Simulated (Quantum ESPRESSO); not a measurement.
Output of a Quantum ESPRESSO run (abridged):

```
     Message from routine setup:
     using ibrav=0 with symmetry is DISCOURAGED, use correct ibrav instead
     G-vector sticks info
     --------------------
     sticks:   dense  smooth     PW     G-vecs:    dense   smooth      PW
     Sum        3527    1765    491               216009    76373   11323

     bravais-lattice index     =            0
     lattice parameter (alat)  =      12.0762  a.u.
     unit-cell volume          =    2234.1510 (a.u.)^3
     number of atoms/cell      =           18
     number of atomic types    =            3
     number of electrons       =       152.00
     number of Kohn-Sham states=           91
     kinetic-energy cutoff     =      40.0000  Ry
     charge density cutoff     =     320.0000  Ry
     scf convergence threshold =      1.0E-10
     mixing beta               =       0.7000
     number of iterations used =            8  plain     mixing
     Exchange-correlation= SLA  PW   PSX  PSC
                           (   1   4  10   8   0   0   0)

     crystal axes: (cart. coord. in units of alat)
               a(1) = (   1.000000   0.000000   0.000000 )
               a(2) = (   0.350053   0.950423   0.000000 )
               a(3) = (   0.227488   0.399588   1.334759 )

     reciprocal axes: (cart. coord. in units 2 pi/alat)
               b(1) = (  1.000000 -0.368313 -0.060172 )
               b(2) = (  0.000000  1.052163 -0.314987 )
               b(3) = (  0.000000  0.000000  0.749199 )

     ./sr_pbesol_v1.uspp.F.UPF
     Pseudo is Ultrasoft + core correction, Zval = 10.0
     Using radial grid of  883 points,  6 beta functions with:
     Q(r) pseudized with  6 coefficients,  rinner =    1.400   1.400   1.400
                                                       1.400   1.400

     ./ru_pbesol_v1.2.uspp.F.UPF
     Pseudo is Ultrasoft + core correction, Zval = 16.0
     Using radial grid of  967 points,  6 beta functions with:
   [... lines left out ...]
        18        N      tau(  18) = (   0.7408434   0.4084297   0.8908445  )

     number of k points=     9  Methfessel-Paxton smearing, width (Ry)=  0.0037
                       cart. coord. in units 2pi/alat
        k(    1) = (   0.1666667   0.1139751   0.1247733), wk =   0.2222222
        k(    2) = (   0.1666667   0.1139751  -0.2498263), wk =   0.2222222
        k(    3) = (   0.1666667  -0.5874671   0.3347648), wk =   0.2222222
        k(    4) = (   0.1666667  -0.5874671  -0.0398348), wk =   0.2222222
        k(    5) = (   0.1666667  -0.2367460   0.2297691), wk =   0.2222222
        k(    6) = (   0.1666667  -0.2367460  -0.1448305), wk =   0.2222222
        k(    7) = (  -0.5000000   0.3595169   0.1648877), wk =   0.2222222
        k(    8) = (  -0.5000000   0.3595169  -0.2097119), wk =   0.2222222
        k(    9) = (  -0.5000000  -0.3419252   0.3748792), wk =   0.2222222

     Dense  grid:   216009 G-vectors     FFT dimensions: (  72,  72, 100)

     Smooth grid:    76373 G-vectors     FFT dimensions: (  50,  50,  72)

     Initial potential from superposition of free atoms

     starting charge     149.7538, renormalised to     152.0000

     negative rho (up, down):  6.580E-01 0.000E+00
     Self-consistent Calculation

     iteration #  1     ecut=    40.00 Ry     beta= 0.70
     Davidson diagonalization with overlap
     ethr =  1.00E-02,  avg # of iterations =  2.0

     negative rho (up, down):  6.598E-01 0.000E+00

     total energy              =   -1106.01899012 Ry
     estimated scf accuracy    <       8.01196706 Ry

     iteration #  2     ecut=    40.00 Ry     beta= 0.70
     Davidson diagonalization with overlap
     ethr =  5.27E-03,  avg # of iterations =  4.9

     negative rho (up, down):  6.616E-01 0.000E+00

     total energy              =   -1104.45227765 Ry
     estimated scf accuracy    <      37.24360911 Ry

     iteration #  3     ecut=    40.00 Ry     beta= 0.70
     Davidson diagonalization with overlap
     ethr =  5.27E-03,  avg # of iterations =  3.1

     negative rho (up, down):  6.656E-01 0.000E+00

     total energy              =   -1109.77696671 Ry
     estimated scf accuracy    <       4.64151573 Ry

   [... 16 blocks of this kind left out ...]

     iteration # 20     ecut=    40.00 Ry     beta= 0.70
     Davidson diagonalization with overlap
     ethr =  4.18E-13,  avg # of iterations =  2.0

     negative rho (up, down):  6.773E-01 0.000E+00

     total energy              =   -1110.39269175 Ry
     estimated scf accuracy    <          1.8E-10 Ry

     iteration # 21     ecut=    40.00 Ry     beta= 0.70
     Davidson diagonalization with overlap
     ethr =  1.16E-13,  avg # of iterations =  2.0

     negative rho (up, down):  6.773E-01 0.000E+00
     End of self-consistent calculation

          k = 0.1667 0.1140 0.1248 (  9532 PWs)   bands (ev):

   -63.0498 -63.0498 -33.4863 -33.4862 -33.1148 -33.1148 -32.6428 -32.6427
   -24.4513 -24.3940 -24.3134 -24.3094 -24.2292 -24.1846 -24.1427 -24.0842
    -7.2835  -7.1628  -7.0689  -7.0061  -6.8959  -6.8729  -6.7896  -6.7374
    -6.6811  -6.5764  -6.5589  -6.4268  -6.3746  -6.3559  -6.3210  -6.2919
    -6.2763  -6.1947  -6.1924  -6.1497  -6.1232  -6.0724  -6.0409  -5.9527
    -3.3877  -3.1954  -2.7118  -2.6009  -2.1911  -2.1227  -1.9208  -1.8344
     5.4371   5.4930   5.5857   5.6821   5.8812   6.0053   6.1266   6.3194
     6.3451   6.4717   6.8169   7.0625   7.1463   7.5137   7.6472   7.7376
     7.7673   7.8544   8.1541   8.3981   8.5946   8.7285   8.8615   8.9929
     9.8815   9.9970  10.3025  10.4781  10.9529  11.3383  11.5094  11.5690
    11.7519  11.8407  12.0759  12.6025  12.7727  12.9367  13.0295  13.3097
    13.4658  13.6918  13.8774

          k = 0.1667 0.1140-0.2498 (  9528 PWs)   bands (ev):

   -63.0498 -63.0498 -33.4863 -33.4862 -33.1148 -33.1148 -32.6428 -32.6428
   -24.4500 -24.3954 -24.3131 -24.3096 -24.2291 -24.1859 -24.1416 -24.0841
    -7.2704  -7.1551  -7.1009  -6.9876  -6.9158  -6.8494  -6.8444  -6.7425
    -6.6510  -6.5412  -6.4860  -6.4605  -6.3964  -6.3667  -6.3277  -6.3113
    -6.2484  -6.2063  -6.1789  -6.1505  -6.1425  -6.0902  -6.0323  -5.9594
    -3.3386  -3.2136  -2.7256  -2.5978  -2.1791  -2.1422  -1.9047  -1.8569
     5.4523   5.4691   5.5982   5.6767   5.9333   5.9769   6.1252   6.2684
     6.3911   6.5016   6.9363   7.0623   7.2414   7.3393   7.5393   7.6570
     7.8295   7.8852   8.0709   8.3932   8.5786   8.7068   8.8019   9.0622
     9.8323  10.1966  10.4098  10.4973  11.1117  11.2750  11.4006  11.4958
    11.7102  11.9770  12.0346  12.2419  12.8454  12.9739  13.1482  13.3032
    13.4814  13.6538  13.8975

   [... 7 blocks of this kind left out ...]

     the Fermi energy is    10.7704 ev

!    total energy              =   -1110.39269175 Ry
     estimated scf accuracy    <          1.3E-11 Ry
     smearing contrib. (-TS)   =       0.00018703 Ry
   [... lines left out ...]
     atom    7 type  1   force =    -0.00097492   -0.00267951    0.00012060
     atom    8 type  1   force =     0.00097492    0.00267951   -0.00012060
     atom    9 type  2   force =    -0.00047372    0.00021503   -0.00395613
     atom   10 type  2   force =     0.00047372   -0.00021503    0.00395613
     atom   11 type  3   force =    -0.00745396    0.00739850    0.00768225
     atom   12 type  3   force =     0.00745396   -0.00739850   -0.00768225
     atom   13 type  3   force =    -0.01051803   -0.00182219   -0.00840616
     atom   14 type  3   force =     0.01051803    0.00182219    0.00840616
     atom   15 type  3   force =     0.01154783    0.01041114   -0.00608736
     atom   16 type  3   force =    -0.01154783   -0.01041114    0.00608736
     atom   17 type  3   force =    -0.00745343    0.02038641   -0.00828938
     atom   18 type  3   force =     0.00745343   -0.02038641    0.00828938

     Total force =     0.049634     Total SCF correction =     0.000008

     negative rho (up, down):  6.773E-01 0.000E+00
          total   stress  (Ry/bohr**3)                   (kbar)     P=      -44.89
  -0.00031649   0.00000901  -0.00000943          -46.56        1.33       -1.39
   0.00000901  -0.00031972   0.00000972            1.33      -47.03        1.43
  -0.00000943   0.00000972  -0.00027936           -1.39        1.43      -41.09

   JOB DONE.
```

**Question.** Write an input that gives this output.

**Answer.** Other spellings and defaults could give the same log, and not every line can be read from it. The input that was run (DFT, PBEsol, plane waves, GBRV 1.5 ultrasoft (PBESOL) pseudopotentials):

```fortran
&control
 calculation = 'scf'
 prefix = 'pwscf'
 outdir = './tmp/'
 pseudo_dir = './'
 tprnfor = .true.
 tstress = .true.
/
&system
 ibrav = 0
 nat = 18
 ntyp = 3
 ecutwfc = 40
 ecutrho = 320
 occupations = 'smearing'
 smearing = 'methfessel-paxton'
 degauss = 0.0036749
/
&electrons
 conv_thr = 1e-10
/
ATOMIC_SPECIES
Sr    87.6200  sr_pbesol_v1.uspp.F.UPF
Ru   101.0700  ru_pbesol_v1.2.uspp.F.UPF
N     14.0070  n_pbesol_v1.2.uspp.F.UPF
ATOMIC_POSITIONS crystal
Sr    0.7820100000    0.5720100000    0.1457300000
Sr    0.2179900000    0.4279900000    0.8542700000
Sr    0.7266400000    0.1975100000    0.9691300000
Sr    0.2733600000    0.8024900000    0.0308700000
Sr    0.7327200000    0.4997800000    0.5641500000
Sr    0.2672800000    0.5002200000    0.4358500000
Sr    0.2169300000    0.9543200000    0.6215200000
Sr    0.7830700000    0.0456800000    0.3784800000
Ru    0.7176700000    0.8529200000    0.7563500000
Ru    0.2823300000    0.1470800000    0.2436500000
N     0.9797000000    0.6925600000    0.6198400000
N     0.0203000000    0.3074400000    0.3801600000
N     0.9564800000    0.8233300000    0.8916400000
N     0.0435200000    0.1766700000    0.1083600000
N     0.5476900000    0.6374100000    0.8071300000
N     0.4523100000    0.3625900000    0.1928700000
N     0.4631900000    0.8508700000    0.3325800000
N     0.5368100000    0.1491300000    0.6674200000
K_POINTS automatic
3 3 2  1 1 1
CELL_PARAMETERS angstrom
   6.3904600000     0.0000000000     0.0000000000
   2.2369990000     6.0736390000     0.0000000000
   1.4537530000     2.5535520000     8.5297210000
```

The starting cell comes from a database of computed structures (which also holds hypothetical and non-ambient phases and stackings), without a prior relaxation at this level. Spin polarisation is off. With a pressure of about -4 GPa the cell is away from its equilibrium volume at this level.
